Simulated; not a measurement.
Step 4 of the relaxation of F interstitial in bcc Nb, charge 0: positions (Å) and forces (eV/Å). Computed with PBE, PAW (plane waves to 420 eV). 4×4×4 shifted k-points, no spin polarisation. The relaxation began from host sites. No random moves were made, so the site's symmetry is held. Other starts of this defect can end lower.

```
55
Lattice="9.9327 0.0000 0.0000 0.0000 9.9327 0.0000 0.0000 0.0000 9.9327" Properties=species:S:1:pos:R:3:forces:R:3 pbc="T T T"
Nb    -0.0022     0.0386    -0.0059   -0.1532   -0.0266   -0.0447
Nb     1.3713     1.7215     1.6554    0.2437    0.3565    0.0000
Nb    -0.0022     0.0386     3.3167   -0.1532   -0.0266    0.0447
Nb     1.6496     1.6169     4.9686   -0.0447    0.0266    0.1532
Nb    -0.0179    -0.0219     6.6218    0.0706   -0.0710    0.0000
Nb     1.6496     1.6169     8.2750   -0.0447    0.0266   -0.1532
Nb    -0.0337     3.4080    -0.0252    0.0340   -0.0603    0.0279
Nb     1.6728     4.9792     1.6554   -0.1993    0.1080    0.0000
Nb    -0.0337     3.4080     3.3361    0.0340   -0.0603   -0.0279
Nb     1.6614     4.9155     4.9698    0.1071    0.0058   -0.0254
Nb     0.0228     3.2643     6.6218   -0.1456    0.0303    0.0000
Nb     1.6614     4.9155     8.2738    0.1071    0.0058    0.0254
Nb    -0.0034     6.6727     0.0059    0.0254   -0.0058    0.1071
Nb     1.6073     8.2418     1.6554    0.0501    0.0592    0.0000
Nb    -0.0034     6.6727     3.3050    0.0254   -0.0058   -0.1071
Nb     1.6303     8.1802     5.0001    0.0279    0.0603   -0.0340
Nb     0.0178     6.5903     6.6218   -0.1166    0.1459    0.0000
Nb     1.6303     8.1802     8.2435    0.0279    0.0603    0.0340
Nb     3.3109    -0.0660    -0.2841    0.0000   -0.3565    0.2437
Nb     5.2505     1.7215     1.6554   -0.2437    0.3565    0.0000
Nb     3.3109    -0.0660     3.5950    0.0000   -0.3565   -0.2437
Nb     4.9722     1.6169     4.9686    0.0447    0.0266    0.1532
Nb     3.3109    -0.1453     6.6218    0.0000    0.4263    0.0000
Nb     4.9722     1.6169     8.2750    0.0447    0.0266   -0.1532
Nb     3.3109     3.3464    -0.0482    0.0000   -0.0592    0.0501
Nb     4.9490     4.9792     1.6554    0.1993    0.1080    0.0000
Nb     3.3109     3.3464     3.3591    0.0000   -0.0592   -0.0501
Nb     4.9604     4.9155     4.9698   -0.1071    0.0058   -0.0254
Nb     3.3109     3.1842     6.6218    0.0000    0.2613    0.0000
Nb     4.9604     4.9155     8.2738   -0.1071    0.0058    0.0254
Nb     3.3109     6.6089     0.0174    0.0000   -0.1080   -0.1993
Nb     5.0145     8.2418     1.6554   -0.0501    0.0592    0.0000
Nb     3.3109     6.6089     3.2935    0.0000   -0.1080    0.1993
Nb     4.9915     8.1802     5.0001   -0.0279    0.0603   -0.0340
Nb     3.3109     6.4794     6.6218    0.0000    0.2265    0.0000
Nb     4.9915     8.1802     8.2435   -0.0279    0.0603    0.0340
Nb     6.6240     0.0386    -0.0059    0.1532   -0.0266   -0.0447
Nb     8.2772     1.8008     1.6554    0.0000   -0.4263    0.0000
Nb     6.6240     0.0386     3.3167    0.1532   -0.0266    0.0447
Nb     8.2772     1.6773     4.9842    0.0000    0.0710   -0.0706
Nb     6.6397    -0.0219     6.6218   -0.0706   -0.0710    0.0000
Nb     8.2772     1.6773     8.2593    0.0000    0.0710    0.0706
Nb     6.6555     3.4080    -0.0252   -0.0340   -0.0603    0.0279
Nb     8.2772     5.1087     1.6554    0.0000   -0.2265    0.0000
Nb     6.6555     3.4080     3.3361   -0.0340   -0.0603   -0.0279
Nb     8.2772     4.9978     4.9485    0.0000   -0.1459    0.1166
Nb     6.5990     3.2643     6.6218    0.1456    0.0303    0.0000
Nb     8.2772     4.9978     8.2950    0.0000   -0.1459   -0.1166
Nb     6.6252     6.6727     0.0059   -0.0254   -0.0058    0.1071
Nb     8.2772     8.4039     1.6554    0.0000   -0.2613    0.0000
Nb     6.6252     6.6727     3.3050   -0.0254   -0.0058   -0.1071
Nb     8.2772     8.3238     4.9436    0.0000   -0.0303    0.1456
Nb     6.6040     6.5903     6.6218    0.1166    0.1459    0.0000
Nb     8.2772     8.3238     8.3000    0.0000   -0.0303   -0.1456
F      3.3109     0.8277     1.6554    0.0000    0.0000    0.0000
```

The cell's energy here lies 0.19 eV above the relaxed end, reached after 6 steps.
